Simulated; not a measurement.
Band offsets of Ge less Si at a (111) junction, both in the diamond structure, with Ge strained in the plane to the lattice of Si, plain interfaces, from a 5/7 superlattice relaxed at PBE. Every level ran on that geometry; hybrids on coarser meshes.

Methods: PBE (plane waves to 420 eV, PAW); HSE06 (plane waves to 420 eV, PAW); HSE06 with spin-orbit coupling (plane waves to 420 eV, PAW). Geometries and values that name no level are of the first. Values not marked SOC have no spin–orbit coupling; PBE gaps are too small against experiment. Its k-point mesh 9×9×1, Fermi–Dirac width 0.01 eV. HSE06 ran on meshes of its own (6×6×2, 6×6×1); its edges and gaps are taken over the mesh and over extra points off it, mostly where PBE has its edges.

| level | valence offset (eV) | conduction offset (eV) | alignment |
|---|---|---|---|
| HSE06 | +1.08 | +0.23 | – |
| HSE06+SOC | +1.17 | +0.23 | too near the border of types II and III to tell |

Task: Why is there no PBE row?

Result: PBE closes the gap of Ge strained to Si: its lowest conduction state lies 0.28 eV below its valence top. Band counts then don't tell the edges, and the line-up can't be trusted.
